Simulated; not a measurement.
Input and output of a self-consistent single point for PtAs2 (Pa-3, 12 atoms in the cell) (unnamed code).

Method of the run: PBE, PAW files (plane waves; the unnamed code).

```
CELL_PARAMETERS angstrom
      5.96881     0.00000     0.00000
      0.00000     5.96881     0.00000
      0.00000     0.00000     5.96881
ATOMIC_POSITIONS crystal
  As 0.61700 0.88300 0.11700
  As 0.11700 0.61700 0.88300
  As 0.61700 0.61700 0.61700
  As 0.38300 0.38300 0.38300
  As 0.88300 0.11700 0.61700
  As 0.88300 0.38300 0.11700
  As 0.11700 0.88300 0.38300
  As 0.38300 0.11700 0.88300
  Pt 0.00000 0.50000 0.50000
  Pt 0.50000 0.00000 0.50000
  Pt 0.00000 0.00000 0.00000
  Pt 0.50000 0.50000 0.00000
```

Reference input (self-consistent single point, DFT, PBE, plane waves, PAW files): basis.ecutwfc = 420 eV; kpoints.mp_grid.grid = 5 5 5; hamiltonian.xc = pbe; hamiltonian.pseudopotentials = {kind: paw} (the program's default PAW files); scf.occupations.method = fermi_dirac; scf.occupations.width = 0.01 eV. This run's input differs from it in these lines:

Unnamed-code input:
```diff
@@ -19,3 +19,3 @@
 basis:
-  ecutwfc: 420.0 eV
+  ecutwfc: 380.0 eV
 kpoints:
```

Output, abridged:

```
SCF iter   1: F=—  HF=-88958.367608 eV  |F-HF|=—  |Δ(HF+E_count)|=         —  Δρ=9.46e-2  dr2=2.35e1  ethr=3.10e-3  ⟨swp⟩=6.0  Hψ=4385  notcnv=0  defer=3
all-band conjugate gradients solve this SCF's bands
preconditioner: auto → Resta (q_TF=auto, 2.682 Å⁻¹)
SCF iter   2: F=—  HF=-88954.820873 eV  |F-HF|=—  |Δ(HF+E_count)|=    3.55e0  Δρ=4.47e-2  dr2=5.03e0  ethr=3.10e-3  ⟨swp⟩=2.0  Hψ=1798  notcnv=0  defer=156
   [... lines left out ...]
SCF iter   5: F=—  HF=-88953.960891 eV  |F-HF|=—  |Δ(HF+E_count)|=   3.95e-3  Δρ=5.98e-4  dr2=6.93e-4  ethr=1.16e-6  ⟨swp⟩=2.2  Hψ=2127  notcnv=0  defer=160
SCF iter   6: F=—  HF=-88953.961099 eV  |F-HF|=—  |Δ(HF+E_count)|=   2.08e-4  Δρ=1.56e-4  dr2=5.62e-5  ethr=3.61e-7  ⟨swp⟩=3.0  Hψ=2178  notcnv=0  defer=160
SCF iter   7: F=—  HF=-88953.961007 eV  |F-HF|=—  |Δ(HF+E_count)|=   9.23e-5  Δρ=3.35e-5  dr2=2.13e-6  ethr=2.93e-8  ⟨swp⟩=2.0  Hψ=1568  notcnv=0  defer=160
SCF iter   8: F=-88953.961009 eV  HF=-88953.961009 eV  |F-HF|=1.87e-8  |Δ(HF+E_count)|=   1.87e-6  Δρ=5.63e-6  dr2=5.77e-8  ethr=5.21e-11  ⟨swp⟩=9.9  Hψ=6881  notcnv=0
SCF 1 converged in 8 iterations: F = -88953.961009 eV  dr2 = 5.77e-8
Free energy (F): -88953.961009 eV
Internal energy: -88953.961009 eV  (E = F + TS)
E sigma→0 (E₀):  -88953.961009 eV
Fermi energy:    15.098807 eV
--- Forces (eV/Å), atoms counted from 1 ---
  atom   1  As    -0.01033361     0.01033361    -0.01033361
  atom   2  As    -0.01033361    -0.01033361     0.01033361
  atom   3  As    -0.01033361    -0.01033361    -0.01033361
  atom   4  As     0.01033361     0.01033361     0.01033361
  atom   5  As     0.01033361    -0.01033361    -0.01033361
  atom   6  As     0.01033361     0.01033361    -0.01033361
  atom   7  As    -0.01033361     0.01033361     0.01033361
  atom   8  As     0.01033361    -0.01033361     0.01033361
  atom   9  Pt     0.00000000    -0.00000000     0.00000000
   [... lines left out ...]
  atom  12  Pt    -0.00000000    -0.00000000    -0.00000000
--- Stress (GPa, compression-positive) ---
        6.798553      -0.000000       0.000000
       -0.000000       6.798553       0.000000
        0.000000       0.000000       6.798553
  P = ⅓ Tr σ = 6.7986 GPa (67.986 kbar)
  The stress holds the Pulay correction. Without it, at fixed plane waves, as pw.x and ABINIT print it: P = 6.6474 GPa
```

The run converged in 8 iterations. Against the reference run the free energy goes up by 1.5 meV/atom, the pressure hardly changes (6.78 to 6.80 GPa), the largest force stays at 0.018 eV/Å and the gap on the mesh stays at 0.473 eV.

The starting cell has typed, rounded lattice constants, without a prior relaxation at this level. Its lattice was rescaled by a random factor within 2.5 % of one. Spin-orbit coupling is off. The unnamed code's pressure includes its estimate of the finite-basis (Pulay) stress. The cutoff lies below the one recommended for these files.
